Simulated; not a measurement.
The reference is KZnF3 in the cubic perovskite structure (space group Pm-3m, No. 221).

```yaml
crystal:
  lattice:
    - [4.12746, 0.00000, 0.00000]
    - [0.00000, 4.12746, 0.00000]
    - [0.00000, 0.00000, 4.12746]
  atoms:
    - { symbol: K, position: [0.00000, 0.00000, 0.00000] }
    - { symbol: Zn, position: [0.50000, 0.50000, 0.50000] }
    - { symbol: F, position: [0.50000, 0.00000, 0.50000] }
    - { symbol: F, position: [0.00000, 0.50000, 0.50000] }
    - { symbol: F, position: [0.50000, 0.50000, 0.00000] }
```

Cartesian axes are those of the cell as printed.

Method: PBE/PAW, no SOC.

One thing is altered: tensile biaxial strain of 1.50 % in the plane normal to [111], as in epitaxy on a mismatched substrate; the out-of-plane cell vector and the atoms relax.

Question: What happens to the out-of-plane strain and in-plane stress?

Answer: The out-of-plane strain is -1.24 %; the mean in-plane stress (compression positive) comes out as -1.7 GPa.

Whether these cells are dynamically stable was not tested. Many cubic perovskites are stable only at high temperature; tilts and polar distortions were not tested.
